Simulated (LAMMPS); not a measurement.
System: MoS2 (2H), 672 atoms, at 1200 K and 2 GPa, heated as the crystal.

Method: classical MD, pair style rebomos, file MoS.rebomos, run in LAMMPS.

Starting crystal:

```
MoS2
1.0
    3.16000     0.00000     0.00000
    0.00000     5.47328     0.00000
    0.00000     0.00000    12.30000
Mo S
4 8
Direct
  0.50000   0.16667   0.75000
  0.00000   0.33333   0.25000
  0.00000   0.66667   0.75000
  0.50000   0.83333   0.25000
  0.50000   0.16667   0.37900
  0.00000   0.33333   0.87900
  0.00000   0.33333   0.62100
  0.50000   0.16667   0.12100
  0.00000   0.66667   0.37900
  0.50000   0.83333   0.87900
  0.50000   0.83333   0.62100
  0.00000   0.66667   0.12100
```

Task: Estimate the state found, the volume per atom, the coordination number of S by Mo, the first peak of g(r), Mo-S, the density for this model.

Result: state found: crystal; no diffusion seen in 21 ps; volume per atom: 17.561 ± 0.005 Å³/atom; coordination number of S by Mo: 3.00 (counted to 3.18 Å); first peak of g(r), Mo-S: 2.45 Å, height 9.1; density: 5.045 ± 0.002 g/cm³.

Caution: a run this short can hold a crystal over, or a liquid under, the potential's own melting point, which these runs don't give.
